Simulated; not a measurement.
Consider MgS in the rock salt structure (space group Fm-3m, No. 225; a = 5.1292 Å). Axes: x, y, z lie along the cube axes.

Structures relaxed with DFT with LDA, PAW potentials and a 420 eV plane-wave cutoff, spin-orbit coupling left out.

Base:

Simulated powder pattern, Co Kα, λ = 1.79026 Å (kinematic, ideal powder, no thermal factors, no anomalous dispersion; the 8 strongest lines at most, above 2 %, up to 2θ = 90°):

| 2θ (°) | I/Imax (%) | hkl |
|---|---|---|
| 35.19 | 3.7 | (111) |
| 40.86 | 100 | (200) |
| 59.16 | 64 | (220) |
| 74.39 | 21 | (222) |
| 88.54 | 11 | (400) |

After one change:

Simulated powder pattern, Co Kα, λ = 1.79026 Å (kinematic, ideal powder, no thermal factors, no anomalous dispersion; the 8 strongest lines at most, above 2 %, up to 2θ = 90°):

| 2θ (°) | I/Imax (%) |
|---|---|
| 34.46 | 2.9 |
| 40.37 | 100 |
| 57.58 | 33 |
| 59.26 | 31 |
| 72.66 | 16 |
| 75.64 | 4.9 |
| 87.29 | 10 |

Task: Which change produced these results?
A. biaxial strain −0.42 %, plane normal [111], relaxed out of plane
B. biaxial strain +0.83 %, plane normal [111], relaxed out of plane
C. biaxial strain −2.08 %, plane normal [111], relaxed out of plane
D. biaxial strain +2.50 %, plane normal [111], relaxed out of plane

Result: D, biaxial strain +2.50 %, plane normal [111], relaxed out of plane. Its volume per atom is 17.47 Å³ against 16.87 Å³, and its space group is R-3m (No. 166).

Whether these cells are dynamically stable was not tested.
